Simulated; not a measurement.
Consider this model of amorphous silicon carbide (Si₂₄C₄₀). The frame is taken from the quench, at a set temperature of 300 K (mean kinetic temperature of the stretch 344 K), run with the CHGNet potential and a short-range wall. The volume is set by the preparation, not predicted. It is a model cell: composition and starting density were chosen by hand, and all elements were melted together. The stretch lasted under a few ps.

```yaml
crystal:
  lattice:
    - [8.83692, 0.00000, 0.00000]
    - [0.00000, 8.83692, 0.00000]
    - [0.00000, 0.00000, 8.83692]
  atoms:
    - { symbol: Si, position: [0.54788, 0.80422, 0.94863] }
    - { symbol: Si, position: [0.50055, 0.49089, 0.64705] }
    - { symbol: Si, position: [0.10366, 0.07508, 0.73937] }
    - { symbol: Si, position: [0.05907, 0.60638, 0.15184] }
    - { symbol: Si, position: [0.04657, 0.00316, 0.11737] }
    - { symbol: Si, position: [0.92133, 0.34511, 0.29297] }
    - { symbol: Si, position: [0.85938, 0.48491, 0.58797] }
    - { symbol: Si, position: [0.07264, 0.03718, 0.40183] }
    - { symbol: Si, position: [0.37411, 0.72170, 0.17662] }
    - { symbol: Si, position: [0.14122, 0.33667, 0.59869] }
    - { symbol: Si, position: [0.62853, 0.19511, 0.14851] }
    - { symbol: Si, position: [0.16397, 0.79741, 0.32711] }
    - { symbol: Si, position: [0.83219, 0.88739, 0.62088] }
    - { symbol: Si, position: [0.71503, 0.49508, 0.00797] }
    - { symbol: Si, position: [0.87327, 0.15704, 0.78619] }
    - { symbol: Si, position: [0.75000, 0.18910, 0.48630] }
    - { symbol: Si, position: [0.26502, 0.27778, 0.28458] }
    - { symbol: Si, position: [0.77652, 0.84466, 0.15726] }
    - { symbol: Si, position: [0.58821, 0.48300, 0.35873] }
    - { symbol: Si, position: [0.33917, 0.39600, 0.05409] }
    - { symbol: Si, position: [0.71171, 0.89088, 0.39684] }
    - { symbol: Si, position: [0.26462, 0.96743, 0.98921] }
    - { symbol: Si, position: [0.01470, 0.28892, 0.04753] }
    - { symbol: Si, position: [0.12732, 0.60517, 0.50207] }
    - { symbol: C, position: [0.37096, 0.42684, 0.39057] }
    - { symbol: C, position: [0.64566, 0.67411, 0.08784] }
    - { symbol: C, position: [0.00612, 0.61573, 0.68536] }
    - { symbol: C, position: [0.98560, 0.77975, 0.69693] }
    - { symbol: C, position: [0.39308, 0.11414, 0.29441] }
    - { symbol: C, position: [0.57978, 0.02996, 0.65462] }
    - { symbol: C, position: [0.68466, 0.96054, 0.91751] }
    - { symbol: C, position: [0.19480, 0.30268, 0.92992] }
    - { symbol: C, position: [0.88764, 0.12045, 0.99173] }
    - { symbol: C, position: [0.43592, 0.06742, 0.43906] }
    - { symbol: C, position: [0.71208, 0.30593, 0.31737] }
    - { symbol: C, position: [0.26045, 0.15679, 0.88563] }
    - { symbol: C, position: [0.69822, 0.72310, 0.53883] }
    - { symbol: C, position: [0.53029, 0.27787, 0.85415] }
    - { symbol: C, position: [0.11388, 0.86203, 0.74528] }
    - { symbol: C, position: [0.18512, 0.14095, 0.55289] }
    - { symbol: C, position: [0.31362, 0.46911, 0.53895] }
    - { symbol: C, position: [0.13210, 0.38863, 0.79890] }
    - { symbol: C, position: [0.76420, 0.30532, 0.66500] }
    - { symbol: C, position: [0.66671, 0.57328, 0.53615] }
    - { symbol: C, position: [0.55421, 0.62211, 0.21889] }
    - { symbol: C, position: [0.18627, 0.81112, 0.87728] }
    - { symbol: C, position: [0.71535, 0.01514, 0.76500] }
    - { symbol: C, position: [0.01305, 0.43285, 0.44969] }
    - { symbol: C, position: [0.25208, 0.59366, 0.04742] }
    - { symbol: C, position: [0.87401, 0.01971, 0.46328] }
    - { symbol: C, position: [0.09766, 0.54534, 0.80871] }
    - { symbol: C, position: [0.61083, 0.33835, 0.73340] }
    - { symbol: C, position: [0.91070, 0.46192, 0.10061] }
    - { symbol: C, position: [0.41046, 0.16966, 0.81828] }
    - { symbol: C, position: [0.34303, 0.08712, 0.56423] }
    - { symbol: C, position: [0.48058, 0.04625, 0.17955] }
    - { symbol: C, position: [0.43147, 0.07122, 0.69968] }
    - { symbol: C, position: [0.06283, 0.18931, 0.23703] }
    - { symbol: C, position: [0.42535, 0.91143, 0.10093] }
    - { symbol: C, position: [0.98022, 0.81129, 0.17685] }
    - { symbol: C, position: [0.75075, 0.04424, 0.04326] }
    - { symbol: C, position: [0.55122, 0.34666, 0.01446] }
    - { symbol: C, position: [0.18065, 0.65748, 0.90943] }
    - { symbol: C, position: [0.59144, 0.04331, 0.49165] }
```

Computed with PBE, scalar-relativistic without spin-orbit coupling (plane waves to 420 eV, PAW). Sampling: one k-point at (1/4, 1/4, 1/4); Fermi-Dirac width 0.05 eV; no spin polarisation.

What static pressure (without the ions' kinetic part) does the frame have on this sampling and cutoff?

7.82 GPa

List the forces that the calculation returns.


| atom | Fx | Fy | Fz |
|---|---|---|---|
| Si1 | -0.77 | 0.17 | -1.17 |
| Si2 | 0.21 | 0.50 | 0.90 |
| Si3 | 1.58 | -1.07 | -0.64 |
| Si4 | -0.46 | 0.60 | -0.53 |
| Si5 | -0.50 | 0.03 | -1.76 |
| Si6 | -1.10 | 0.63 | -0.85 |
| Si7 | -1.30 | -0.16 | 1.28 |
| Si8 | 0.33 | 0.80 | 1.00 |
| Si9 | -0.89 | -0.47 | 1.18 |
| Si10 | 1.50 | 0.66 | -0.79 |
| Si11 | -1.02 | -1.57 | -0.30 |
| Si12 | -0.78 | 0.40 | 0.43 |
| Si13 | -0.58 | -2.61 | 2.51 |
| Si14 | 0.19 | 0.06 | -0.51 |
| Si15 | -1.51 | 0.83 | -0.75 |
| Si16 | -1.23 | -0.83 | 0.04 |
| Si17 | 0.77 | 0.38 | -1.52 |
| Si18 | -0.74 | -0.47 | -0.29 |
| Si19 | -1.18 | -1.18 | -0.50 |
| Si20 | -0.23 | 0.80 | 1.13 |
| Si21 | -2.24 | -1.02 | -1.19 |
| Si22 | -0.41 | 0.61 | 0.15 |
| Si23 | -0.50 | -1.23 | -1.07 |
| Si24 | 1.27 | 0.00 | -0.64 |
| C25 | -0.02 | -0.36 | 1.34 |
| C26 | 1.29 | 1.29 | 1.04 |
| C27 | -0.85 | 0.10 | 1.53 |
| C28 | 1.60 | -0.01 | -0.93 |
| C29 | -0.45 | -1.05 | 0.34 |
| C30 | 1.34 | 0.25 | 1.57 |
| C31 | -0.52 | 0.66 | -0.90 |
| C32 | -0.69 | 0.59 | 0.44 |
| C33 | 3.03 | 1.27 | -0.05 |
| C34 | -0.32 | 0.89 | 1.23 |
| C35 | 0.16 | -0.32 | -0.26 |
| C36 | -0.35 | -1.93 | -0.72 |
| C37 | 1.94 | 6.84 | -1.12 |
| C38 | -2.05 | -2.06 | 1.87 |
| C39 | -1.93 | 1.27 | 1.15 |
| C40 | 0.19 | -1.00 | -0.12 |
| C41 | -0.25 | 0.70 | 0.18 |
| C42 | -0.80 | 1.43 | 0.41 |
| C43 | 1.17 | 0.40 | 1.20 |
| C44 | 0.43 | -2.14 | -0.20 |
| C45 | 0.03 | 0.92 | -1.34 |
| C46 | 0.96 | -0.27 | -1.38 |
| C47 | -1.04 | -1.56 | -1.35 |
| C48 | -0.85 | -0.06 | 1.21 |
| C49 | 0.47 | 0.86 | -0.19 |
| C50 | 0.66 | 0.01 | 0.30 |
| C51 | 1.31 | 1.14 | 0.10 |
| C52 | 1.34 | 0.96 | -1.96 |
| C53 | 0.58 | -0.24 | 0.52 |
| C54 | 0.54 | 1.64 | 2.24 |
| C55 | -0.14 | -0.03 | 0.25 |
| C56 | 0.13 | 0.88 | 0.05 |
| C57 | 1.51 | -0.59 | -2.62 |
| C58 | 0.30 | 0.32 | 1.13 |
| C59 | 1.42 | -0.26 | -0.92 |
| C60 | 1.31 | -0.58 | 0.06 |
| C61 | 0.06 | -1.11 | 0.55 |
| C62 | -0.26 | -0.39 | -1.13 |
| C63 | -0.57 | -2.96 | 0.35 |
| C64 | -1.10 | -1.38 | 0.02 |
(forces in eV/Å)
